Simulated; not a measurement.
Consider a periodic stack without vacuum, hcp Ti (0 0 1) on Si0.75Ge0.25, ordered (1 1 1) (film strained to the substrate, started from cuts of the bulks and a machine-learned relaxation; slabs Ge10Si30 and Ti28): substrate slab Ge10Si30, film Ti28, surface cells [[0, 1], [-2, 0]] and [[-3, -1], [-2, -3]], film strained by +0.6 and +0.6 %, outermost planes Si/GeSi and Ti/Ti as cut, which need not be the usual terminations. Its start:

```xyz
68
Lattice="7.8238 0.0006 -0.0996 3.9120 6.7760 0.0220 1.9700 -1.4265 23.8273" Properties=species:S:1:pos:R:3 pbc="T T T"
Ge    10.1369     2.4895     1.1715
Ge    11.2411     6.3128     2.2551
Ge     6.0235     5.1305     4.7464
Ge     4.0293     1.7524     4.6183
Ge     5.9851     0.5723     7.7930
Ge     7.8885     3.9776     8.1576
Ge     9.9818     2.8174    11.0524
Ge     7.9840    -0.5698    10.9446
Ge     6.2473     4.7814    13.7244
Ge     2.8741     2.4038    13.5625
Si     6.1300     3.0922     1.4241
Si     7.6522     6.4458     1.3060
Si     5.9368     0.7207     0.7249
Si     8.2999     4.1839     0.9027
Si     4.0602     4.4830     1.0105
Si     1.3630     0.1137     0.9813
Si     9.7294     5.0422     4.7226
Si     7.9284     1.8650     4.7076
Si     9.8694     2.8547     3.6747
Si    11.7331     6.2877     4.5338
Si     7.9094     6.2874     3.7323
Si     5.9918     2.9069     3.7999
Si     2.0497     0.6261     7.8299
Si     4.0033     3.9822     7.8561
Si     5.9836     5.1223     7.1796
Si     3.9970     1.7458     7.0482
Si     7.9388     1.8221     7.0772
Si     9.7863     5.0256     7.1050
Si     5.9265     2.7676    11.1443
Si     4.0098    -0.4468    11.0391
Si     5.9795     0.5855    10.2264
Si     7.8935     3.9961    10.5965
Si     4.0824     3.9439    10.2301
Si     2.0835     0.5929    10.1840
Si     9.7602     6.0815    14.2421
Si     7.9124     1.6562    13.9708
Si     8.7286     3.9613    14.1678
Si     8.0285    -0.6425    13.3847
Si     3.7666     0.0446    13.3385
Si     5.6602     2.4259    13.4828
Ti     9.4920     2.2702    16.0007
Ti     6.7671     3.2027    15.8937
Ti     7.4214     0.1663    16.0932
Ti     4.5711     1.2502    15.5618
Ti     9.1022     5.0078    16.4695
Ti     2.2573    -0.4839    15.8000
Ti     3.9992     4.1696    15.4010
Ti     8.4147     3.3236    18.3884
Ti     5.8365     4.6074    18.0782
Ti     6.1982     1.5211    18.1605
Ti     3.5467     2.7390    17.9718
Ti     3.9022    -0.1289    18.1251
Ti     9.0853     0.6542    18.2953
Ti    10.9427     5.5513    18.4214
Ti     9.7834     2.2819    20.6436
Ti     6.9050     3.0765    20.7547
Ti     7.5409     0.3617    20.7275
Ti     4.7522     1.1960    20.4583
Ti     8.9216     5.1027    20.3664
Ti     2.3966    -0.5957    20.5523
Ti    12.0483     4.0902    20.3181
Ti     8.2939     3.5488    23.2487
Ti     5.6857     4.6727    22.7642
Ti     6.4480     1.3607    23.1126
Ti    11.7278     2.5086    22.6113
Ti     4.2194    -0.3522    22.6693
Ti     9.3325     0.7822    23.0232
Ti    10.6532     5.0769    22.5794
```

The start was prepared with a machine-learned potential and 12 earlier steps of this PBE relaxation, and the result is one local minimum, with the in-plane cell held and forces under 0.04 eV/Å; the film can end far from its bulk form.

The numbers are results of PBE (plane waves to 420 eV, PAW), not measurements. No spin–orbit coupling; the runs are not spin-polarised; PBE gaps are too small against experiment. Its k-point mesh 4×4×1, Fermi–Dirac width 0.05 eV.

Predict the relaxed interface (its area follows from the held in-plane cell).


```
Item                                                                                        Value
--------------------------------------------------------------------------------  ---------------
interface area                                                                            53.0 Å²
period                                                                                    23.81 Å
heights between the nearest atoms of the two slabs at the two interfaces          1.01 and 1.13 Å
Si–Ti contacts across the interfaces within 1.22 times the sum of covalent radii  42, mean 2.72 Å
Ge–Ti contacts across the interfaces within 1.22 times the sum of covalent radii  11, mean 2.84 Å
```
